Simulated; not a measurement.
Consider TlBr in the CsCl type structure (space group Pm-3m, No. 221).

```
CELL_PARAMETERS angstrom
      3.83953     0.00000     0.00000
      0.00000     3.83953     0.00000
      0.00000     0.00000     3.83953
ATOMIC_POSITIONS crystal
  Tl 0.00000 0.00000 0.00000
  Br 0.50000 0.50000 0.50000
```

Cartesian axes are those of the cell as printed.

Level of theory: plane-wave PAW DFT at the LDA level (unnamed code 420 eV), without spin-orbit coupling.

Before the change:

The electron mass is 0.12 mₑ along k, 0.19 mₑ across (at X) and the band gap comes out as 1.37 eV. The hole mass is 0.16 mₑ along k, 0.39 mₑ across (at X).

Now apply this change: uniaxial strain ε_zz = +1.00 %, all other strain components held at zero, atoms relaxed at fixed cell.

**Question.** How does this affect the electron mass?

**Answer.** The electron mass remains 0.12 mₑ along k, 0.19 mₑ across (at X).

**Question.** Estimate the effect on the energy relative to the base.

**Answer.** The energy rises by 0.5 meV/atom.

**Question.** How does this affect the band gap?

**Answer.** The band gap decreases by 0.013 eV, from 1.37 eV to 1.35 eV.

**Question.** How does this affect the hole mass?

**Answer.** The hole mass changes from 0.16 mₑ along k, 0.39 mₑ across (at X) to 0.16 mₑ along k, 0.40 mₑ across (at Z, the zone-face point along the strained axis). The conduction band minimum stays at an in-plane X point, so the gap becomes indirect.

With Tl present, leaving out spin-orbit coupling can change the band edges. Masses are band curvatures over ±0.01 Å⁻¹ around the edge. Along k means along the line from Γ to the band edge. Stability against distortions was not tested.
